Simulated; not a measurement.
Consider this model of liquid or glassy (it is in mid-quench) C$_{64}$. The frame is taken from the quench, at a set temperature of 3262 K (mean kinetic temperature of the ramp that ends there 3578 K), run with the CHGNet potential and a short-range wall. The volume is set by the preparation, not predicted. It is a model cell: composition and starting density were chosen by hand, and all elements were melted together. Levels lie close to the Fermi energy in this frame, and no moments were tried. The stretch lasted under a few ps.

```
CELL_PARAMETERS angstrom
      8.42163     0.00000     0.00000
      0.00000     8.42163     0.00000
      0.00000     0.00000     8.42163
ATOMIC_POSITIONS crystal
  C  0.40475 0.05103 0.38166
  C  0.22664 0.18547 0.82690
  C  0.81402 0.72912 0.54903
  C  0.86006 0.22430 0.39741
  C  0.81662 0.51475 0.20415
  C  0.55078 0.67224 0.47658
  C  0.09933 0.43710 0.63255
  C  0.83732 0.79761 0.82679
  C  0.48912 0.76784 0.58401
  C  0.91229 0.91471 0.06363
  C  0.35550 0.25567 0.09768
  C  0.72929 0.79485 0.68634
  C  0.24128 0.68540 0.23626
  C  0.35009 0.19902 0.41691
  C  0.85284 0.37136 0.91865
  C  0.85518 0.15696 0.23724
  C  0.01908 0.65157 0.41417
  C  0.96210 0.51331 0.15781
  C  0.57669 0.78211 0.72689
  C  0.03506 0.94910 0.92839
  C  0.71817 0.61551 0.50302
  C  0.22519 0.83725 0.69105
  C  0.63877 0.15855 0.54554
  C  0.29863 0.33181 0.94331
  C  0.30179 0.27802 0.58908
  C  0.31408 0.66264 0.09390
  C  0.53524 0.12776 0.43944
  C  0.19673 0.04952 0.97073
  C  0.57081 0.48746 0.99692
  C  0.30081 0.72031 0.39290
  C  0.38467 0.22064 0.71062
  C  0.20159 0.51464 0.78207
  C  0.31722 0.76489 0.56946
  C  0.37988 0.31375 0.25185
  C  0.79136 0.27472 0.75683
  C  0.99847 0.46029 0.99977
  C  0.20822 0.71370 0.82797
  C  0.05970 0.63309 0.23674
  C  0.16935 0.45110 0.92030
  C  0.31310 0.75497 0.94125
  C  0.84122 0.53429 0.39295
  C  0.12589 0.24891 0.63427
  C  0.47432 0.48820 0.26891
  C  0.62319 0.85820 0.01551
  C  0.97241 0.30776 0.57576
  C  0.50660 0.28906 0.79712
  C  0.99253 0.77625 0.51672
  C  0.87998 0.01495 0.19596
  C  0.78561 0.84451 0.97380
  C  0.63677 0.27631 0.68864
  C  0.58908 0.96293 0.13238
  C  0.45453 0.38858 0.91688
  C  0.88967 0.20234 0.65634
  C  0.44991 0.57888 0.39778
  C  0.48432 0.78709 0.88668
  C  0.71612 0.07056 0.19998
  C  0.08162 0.87640 0.64657
  C  0.79666 0.15867 0.52174
  C  0.47166 0.57886 0.13596
  C  0.00605 0.90034 0.77867
  C  0.43372 0.99533 0.20199
  C  0.91811 0.39267 0.42207
  C  0.33408 0.07095 0.09550
  C  0.73743 0.43549 0.03095
```

Level of theory: PBE, scalar-relativistic without spin-orbit coupling (plane waves to 420 eV, PAW). Sampling: one k-point at (1/4, 1/4, 1/4); Fermi-Dirac width 0.1 eV; no spin polarisation. One k-point is coarse where levels lie close to the Fermi energy, as here: forces can move by some tenths of an eV/Å on a denser mesh.

Q: What static pressure (without the ions' kinetic part) does the frame have on this sampling and cutoff?

A: 3.55 GPa

Q: Give the DFT forces beside those of the CHGNet potential, and the mean absolute difference of the components.

A: 
| atom | Fx | Fy | Fz | Fx CHGNet | Fy CHGNet | Fz CHGNet |
|---|---|---|---|---|---|---|
| C1 | 2.50 | -4.32 | -5.70 | 1.40 | -1.95 | -3.14 |
| C2 | 1.90 | 0.18 | 1.72 | 3.34 | 0.52 | 1.95 |
| C3 | 1.51 | 5.93 | 4.65 | 1.77 | 5.84 | 4.22 |
| C4 | 3.25 | 5.24 | -9.22 | 1.43 | 3.27 | -7.59 |
| C5 | -4.91 | -1.16 | -0.67 | -5.91 | -1.64 | -0.88 |
| C6 | 5.75 | -4.85 | -0.47 | 5.95 | -3.98 | -1.19 |
| C7 | 2.25 | 0.57 | 2.98 | 1.40 | -2.00 | 2.88 |
| C8 | 0.90 | 3.32 | -4.99 | 1.28 | 3.15 | -5.08 |
| C9 | -3.89 | 0.43 | 4.33 | -3.69 | 0.78 | 2.62 |
| C10 | 1.85 | 0.96 | -2.38 | 1.58 | 1.11 | -2.82 |
| C11 | -2.22 | -3.32 | 1.88 | -1.53 | -2.23 | 2.93 |
| C12 | 5.85 | -0.05 | 5.02 | 5.93 | 0.00 | 5.01 |
| C13 | -7.49 | 0.76 | 1.73 | -5.94 | 0.49 | 0.85 |
| C14 | 0.89 | 7.13 | -0.57 | 0.47 | 5.05 | -1.65 |
| C15 | -0.07 | 2.12 | 1.52 | -1.58 | 1.11 | 1.06 |
| C16 | -1.91 | 6.32 | 4.98 | -1.30 | 2.85 | 1.73 |
| C17 | -2.39 | -0.78 | -5.00 | -1.64 | 0.20 | -3.75 |
| C18 | 7.20 | 2.42 | -3.88 | 6.28 | 1.63 | -3.06 |
| C19 | -6.79 | 0.79 | 0.91 | -5.67 | 0.14 | 1.37 |
| C20 | 4.01 | 2.41 | 5.34 | 4.56 | 3.00 | 5.03 |
| C21 | 0.76 | -1.29 | -4.96 | 0.40 | -1.76 | -4.59 |
| C22 | 3.86 | -4.26 | -2.29 | 3.65 | -4.59 | -0.97 |
| C23 | -0.04 | 3.05 | 4.74 | 0.05 | 2.89 | 5.54 |
| C24 | -3.90 | -0.28 | 3.79 | -2.71 | -1.09 | 2.87 |
| C25 | -2.91 | -3.87 | -6.53 | -2.21 | -2.42 | -4.98 |
| C26 | 6.07 | -0.40 | -0.86 | 4.20 | 0.42 | 0.41 |
| C27 | -3.73 | -1.60 | -1.41 | -2.59 | -1.51 | -2.05 |
| C28 | 0.48 | 0.59 | -2.03 | -0.01 | 0.42 | -2.87 |
| C29 | -1.22 | -0.63 | 2.98 | -1.85 | -0.08 | 3.66 |
| C30 | 1.07 | -3.34 | 0.39 | 2.67 | -3.80 | 1.13 |
| C31 | -3.66 | -2.23 | 3.94 | -4.09 | -2.50 | 3.95 |
| C32 | -3.11 | 6.39 | -5.37 | -3.23 | 5.36 | -3.80 |
| C33 | 2.32 | 1.88 | -2.77 | 0.98 | 1.53 | -2.79 |
| C34 | 1.65 | 2.84 | 1.38 | 1.06 | 1.59 | 0.70 |
| C35 | -1.70 | 3.61 | 5.03 | -0.96 | 3.89 | 6.05 |
| C36 | 1.52 | -3.52 | -3.57 | 1.72 | -2.77 | -4.20 |
| C37 | 1.16 | -1.69 | -4.28 | 1.45 | -1.98 | -3.69 |
| C38 | 4.49 | 0.67 | 4.64 | 3.64 | 1.33 | 5.33 |
| C39 | -2.91 | -2.45 | 6.44 | -2.94 | -1.50 | 4.16 |
| C40 | 5.08 | -1.70 | 2.04 | 3.13 | -1.66 | 1.18 |
| C41 | -1.40 | 1.92 | -1.68 | -0.10 | 0.41 | -1.98 |
| C42 | 4.95 | 1.85 | 0.51 | 4.18 | 3.14 | 0.71 |
| C43 | -2.54 | -6.27 | -0.09 | -2.33 | -5.18 | 0.27 |
| C44 | -1.89 | -2.37 | -3.53 | -3.48 | -1.79 | -3.60 |
| C45 | 8.30 | 7.62 | -1.12 | 8.12 | 8.60 | 0.23 |
| C46 | 1.89 | -0.22 | -3.92 | 2.09 | -0.23 | -3.72 |
| C47 | -3.08 | -0.58 | 1.98 | -3.28 | -2.35 | 0.91 |
| C48 | 0.91 | -6.94 | -6.47 | 0.32 | -3.69 | -2.35 |
| C49 | -0.45 | -0.27 | 1.05 | -0.25 | -0.07 | 0.30 |
| C50 | 0.69 | -1.05 | 3.19 | 0.39 | -0.74 | 3.16 |
| C51 | 0.25 | 3.31 | 4.29 | 0.40 | 1.42 | 2.14 |
| C52 | 5.01 | -0.05 | -1.89 | 4.35 | 0.53 | -2.02 |
| C53 | -3.72 | -3.73 | 0.82 | -2.24 | -3.29 | 0.57 |
| C54 | -2.54 | 3.48 | 0.16 | -4.48 | 4.42 | 0.29 |
| C55 | 3.60 | 2.17 | 1.59 | 4.91 | 2.41 | 1.32 |
| C56 | -2.15 | -3.59 | -0.37 | -0.39 | -1.23 | 0.43 |
| C57 | -3.96 | -1.07 | -6.41 | -2.85 | -1.05 | -6.09 |
| C58 | 2.44 | -4.27 | 4.08 | -0.28 | -4.76 | 1.06 |
| C59 | -0.12 | -0.19 | -5.36 | 0.93 | -1.16 | -5.47 |
| C60 | -8.89 | -1.85 | 6.25 | -8.67 | -1.79 | 6.26 |
| C61 | -1.40 | -0.24 | 3.09 | -1.85 | 0.41 | 0.83 |
| C62 | -0.54 | -8.22 | 3.12 | -0.63 | -5.64 | 2.70 |
| C63 | -5.13 | 3.09 | -3.97 | -3.51 | 1.15 | -2.64 |
| C64 | -3.70 | 1.59 | 1.19 | -1.81 | 1.37 | 1.20 |
(forces in eV/Å)
Mean absolute difference 0.850 eV/Å against an r.m.s. DFT component of 3.57 eV/Å.
